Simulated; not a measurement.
orthorhombic CsPbBr3: the defect Na interstitial

Level of theory: PBE, PAW (plane waves to 420 eV). Cell: 80 sites, 2×1×2 repeats of a cell of 20 atoms; final energies on a 1×2×1 shifted mesh. Site at the start: void with 3Br1Pb nearest. Charged cells carry a point-charge image correction with potential alignment at far atoms. Dielectric constants: PBE linear response of the host. Host gap at this level: 2.13 eV. These values are not converged in cell size to better than tenths of an eV.  Spin–orbit coupling is left out, which matters for these heavy elements. Each state is the lowest found from its start.

The name describes the start; the neighbours show where the atoms ended.

Charges with a result: +1, 0. Others weren't obtained, and one of them could lie lower, also by skipping a charge.

```csv
charge,moment (μB),point group,largest move off a lattice site (Å),neighbours of the last Na atom of the defect at the end (Å),image correction with alignment (eV)
+1,not spin-polarised,C1,0.73,"Br 2.82, Br 2.83, Br 2.85, Br 2.88",0.10
0*,1.0,C1,0.73,"Br 2.82, Br 2.83, Br 2.85, Br 2.87",–
```

* At this level the carrier isn't localised at the defect: at charge 0 electrons occupy the conduction band. Such a state is shallow or no state of the defect, and this cell gives it no level.

Point groups are those of the whole cell at tolerances of 0.03 and 0.1 Å ("near" where only the looser one holds); none is given for unsettled states.

No other site or start that was run ended lower by more than 0.1 eV.

Flagged in the runs: a host whose relaxation on this sampling wasn't shown to rest.
